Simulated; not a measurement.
## ScCuO2: response to strain

The parent structure is ScCuO2 (space group P6_3/mmc, No. 194).

ScCuO$_{2}$ is modelled in the hexagonal space group P6₃/mmc (No. 194), Pearson symbol hP8. Lattice parameters: a = b = 3.203 Å, c = 11.284 Å, α = β = 90.00°, γ = 120.00°. Cu on 2c is coordinated by 2 O at 1.811 Å (linear). Sc on 2a is surrounded by 6 O at 2.107 Å (octahedral). O on 4f sees 1 Cu at 1.811 Å and 3 Sc at 2.107 Å (tetrahedral). (Neighbours: up to the widest gap in distance over summed covalent radii, below 1.35, at either atom; cation-cation and far metal-metal contacts left out.)

Strains are applied to the cell and any free atomic positions relax.

The values are results of PBEsol (plane waves to 420 eV, PAW, without spin-orbit coupling), not measurements.

Notes on the quantities. pressure: mean of the normal stresses, compression positive.

```tsv
isotropic strain (%)	pressure (GPa)
0	0.0
0.75	?
1.5	-6.3
2.25	-9.0
3	-11.4
```

Task: Fit P = P₀ − Bδ + Cδ² with δ = (1 + ε)³ − 1 to the rows shown and predict the withheld row.

Result: Least squares on the printed values gives P₀ = 0.0 GPa, B = 152 GPa (at held cell shape), C = 317 GPa (largest residual 0.0 GPa); this predicts -3.3 GPa, and the run gives -3.3 GPa, in agreement.

Stability against distortions was not tested. No Hubbard U is applied. The final runs are not spin-polarised.

The program is a code for electronic structure.
